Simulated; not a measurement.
## Energy of zinc-blende CaO (model structure) less that of rock-salt CaO, by level of theory

No measured value is used here.

```tsv
level (code)	value (meV/atom)
LDA	265
PBE	180
PBEsol	225
PBE-D3(BJ)	241
PBE-D4	212
rVV10	233
r²SCAN	249
```

Each level is taken at its own relaxed cell. The program's density-functional and Hartree–Fock values are scalar-relativistic unless marked +SOC, with PAW data made under PBE.

A model structure was made by putting elements into a prototype or built by hand; it is no filed structure, need not be a known phase, and can be a saddle point held by its symmetry.

The program is an electronic-structure code.
